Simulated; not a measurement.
Base system: SiC in the zinc blende structure (space group F-43m, No. 216).

```
SiC
1.0
    0.00000     2.18988     2.18988
    2.18988     0.00000     2.18988
    2.18988     2.18988     0.00000
Si C
1 1
Cartesian
  0.00000   0.00000   0.00000
  1.09494   1.09494   1.09494
```

Cartesian axes are those of the cell as printed.

Method: PBE/PAW, no SOC.

Before the change:

| Item | Value |
|---|---|
| Band gap | 1.37 eV |
| Pressure | 0.00 GPa |

One thing is altered: uniaxial strain ε_zz = +0.50 %, all other strain components held at zero, atoms relaxed at fixed cell.

**Question.** What does the calculation give for the energy relative to the base, band gap and pressure after the change?

**Answer.** The energy rises by 0.3 meV/atom; the band gap shrinks by 0.02 eV (1.37 eV → 1.35 eV); the pressure (mean of the normal stresses, compression positive) goes from zero to -1.06 GPa.

Whether these cells are dynamically stable was not tested.
